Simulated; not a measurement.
## PBE against PBEsol: hypothetical simple cubic Pt, pressure 0.7 GPa

Base system: Pt in the simple cubic structure (space group Pm-3m, No. 221; a = 2.6241 Å; a hypothetical phase, not in the database extracts checked).

(Cell as relaxed with PBE.)

Levels (PAW): PBE (420 eV, no spin-orbit coupling); PBEsol (420 eV, no spin-orbit coupling).

Each level relaxes its own structure.

```csv
base,PBE,PBEsol
volume per atom,18.07 Å³,17.32 Å³
lattice parameter a,2.624 Å,2.587 Å
band gap,zero,zero
```

The change: cell and atoms relaxed at a pressure of 0.7 GPa.

```tsv
quantity	PBE	PBEsol
shortest interatomic distance	2.621 Å	[?]
band gap	zero	[?]
```

Problem. Predict the PBEsol column.

Solution. 
- shortest interatomic distance, PBEsol: 2.584 Å
- band gap, PBEsol: zero

PBE's shortest interatomic distance lies 0.0364 Å above PBEsol's (1.4 %); the two agree on the band gap. Neither level is exact; PBEsol is the comparison here, not a measurement.

Load acts through the strain it causes; cell and atoms are relaxed under it. No phonon test of stability was made. The final runs are not spin-polarised.
